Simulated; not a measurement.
Starting geometry of a relaxation of a model of amorphous indium oxide (In24O36), as a machine-learned potential (CHGNet) left it. It is a model cell: composition and starting density were chosen by hand, and all elements were melted together.

```yaml
crystal:
  lattice:
    - [9.58622, 0.00000, 0.00000]
    - [0.00000, 9.58622, 0.00000]
    - [0.00000, 0.00000, 9.58622]
  atoms:
    - { symbol: In, position: [0.26877, 0.08033, 0.13084] }
    - { symbol: In, position: [0.79016, 0.57751, 0.16241] }
    - { symbol: In, position: [0.69354, 0.37516, 0.84516] }
    - { symbol: In, position: [0.62196, 0.92086, 0.04762] }
    - { symbol: In, position: [0.24990, 0.56553, 0.56087] }
    - { symbol: In, position: [0.41164, 0.17041, 0.79510] }
    - { symbol: In, position: [0.51616, 0.32272, 0.12610] }
    - { symbol: In, position: [0.57552, 0.31597, 0.50620] }
    - { symbol: In, position: [0.51207, 0.65550, 0.35051] }
    - { symbol: In, position: [0.92564, 0.48235, 0.46272] }
    - { symbol: In, position: [0.21500, 0.20076, 0.47359] }
    - { symbol: In, position: [0.10795, 0.92399, 0.67782] }
    - { symbol: In, position: [0.29372, 0.79679, 0.91217] }
    - { symbol: In, position: [0.79748, 0.82552, 0.45525] }
    - { symbol: In, position: [0.83305, 0.12430, 0.64851] }
    - { symbol: In, position: [0.52707, 0.68255, 0.70973] }
    - { symbol: In, position: [0.16092, 0.44595, 0.21675] }
    - { symbol: In, position: [0.88783, 0.69474, 0.79948] }
    - { symbol: In, position: [0.09692, 0.38770, 0.79540] }
    - { symbol: In, position: [0.49997, 0.00034, 0.40568] }
    - { symbol: In, position: [0.81478, 0.14900, 0.30469] }
    - { symbol: In, position: [0.15627, 0.80211, 0.32310] }
    - { symbol: In, position: [0.97771, 0.90332, 0.06460] }
    - { symbol: In, position: [0.94376, 0.24753, 0.03695] }
    - { symbol: O, position: [0.99143, 0.26179, 0.25481] }
    - { symbol: O, position: [0.47870, 0.51197, 0.53286] }
    - { symbol: O, position: [0.28933, 0.62186, 0.32292] }
    - { symbol: O, position: [0.63116, 0.20798, 0.71095] }
    - { symbol: O, position: [0.15306, 0.76575, 0.53606] }
    - { symbol: O, position: [0.08991, 0.08837, 0.00572] }
    - { symbol: O, position: [0.80088, 0.30683, 0.49439] }
    - { symbol: O, position: [0.29582, 0.98065, 0.77965] }
    - { symbol: O, position: [0.27414, 0.00871, 0.34631] }
    - { symbol: O, position: [0.08621, 0.42711, 0.00539] }
    - { symbol: O, position: [0.76068, 0.37683, 0.05777] }
    - { symbol: O, position: [0.13905, 0.40731, 0.44875] }
    - { symbol: O, position: [0.31983, 0.62927, 0.76345] }
    - { symbol: O, position: [0.81088, 0.75147, 0.01749] }
    - { symbol: O, position: [0.72741, 0.03088, 0.46729] }
    - { symbol: O, position: [0.71065, 0.57448, 0.75658] }
    - { symbol: O, position: [0.51567, 0.79563, 0.90474] }
    - { symbol: O, position: [0.57387, 0.53355, 0.18283] }
    - { symbol: O, position: [0.26034, 0.30829, 0.69009] }
    - { symbol: O, position: [0.79937, 0.05540, 0.08924] }
    - { symbol: O, position: [0.06414, 0.80444, 0.86933] }
    - { symbol: O, position: [0.21080, 0.85169, 0.11042] }
    - { symbol: O, position: [0.46438, 0.08936, 0.02296] }
    - { symbol: O, position: [0.75349, 0.61940, 0.39860] }
    - { symbol: O, position: [0.99193, 0.58351, 0.26157] }
    - { symbol: O, position: [0.55352, 0.80339, 0.52590] }
    - { symbol: O, position: [0.56968, 0.85758, 0.25147] }
    - { symbol: O, position: [0.86981, 0.87736, 0.66532] }
    - { symbol: O, position: [0.48303, 0.35454, 0.91111] }
    - { symbol: O, position: [0.59297, 0.20903, 0.30149] }
    - { symbol: O, position: [0.30984, 0.28444, 0.22274] }
    - { symbol: O, position: [0.04295, 0.10460, 0.57436] }
    - { symbol: O, position: [0.00253, 0.54355, 0.66908] }
    - { symbol: O, position: [0.95114, 0.89073, 0.29521] }
    - { symbol: O, position: [0.42206, 0.15571, 0.54284] }
    - { symbol: O, position: [0.89983, 0.26968, 0.81104] }
```

Calculation: PBE, scalar-relativistic without spin-orbit coupling (plane waves to 420 eV, PAW). Sampling: the zone centre alone; Fermi-Dirac width 0.02 eV; no spin polarisation. The cell may change its volume, not its shape.

Neighbours within In-In 3.12 Å, In-O 2.72 Å, O-O 1.58 Å count as bonded. Two cations that share two anions don't count as bonded, nor two that share one unless they lie closer than In-In 3.04 Å.

**Question.** What does the relaxation do?

**Answer.** The energy falls by 7 meV/atom in 10 steps, and the largest force component goes from 0.30 to 0.009 eV/Å. The calculation finished and met its thresholds. The volume changes by -0.4 %, to 877.5 Å³ (the energy change holds a step of up to some meV/atom where a fresh plane-wave basis is taken at the new cell). Stress components of up to 1.5 GPa stay. Mean coordination at one set of cut-offs (metal atoms count anions alone where O, N, F or Cl are present): In 5.42 to 5.33, O 3.61 to 3.56.

**Question.** Which 6 atoms move most, and how (Å, apart from the cell's own change and a common shift)?

**Answer.** 
| atom | dx | dy | dz |
|---|---|---|---|
| In14 | 0.68 | 0.06 | 0.05 |
| O50 | -0.68 | 0.00 | 0.04 |
| O29 | -0.45 | 0.08 | -0.11 |
| O43 | -0.16 | -0.31 | 0.20 |
| O48 | 0.05 | 0.26 | 0.28 |
| In22 | 0.28 | 0.21 | -0.01 |
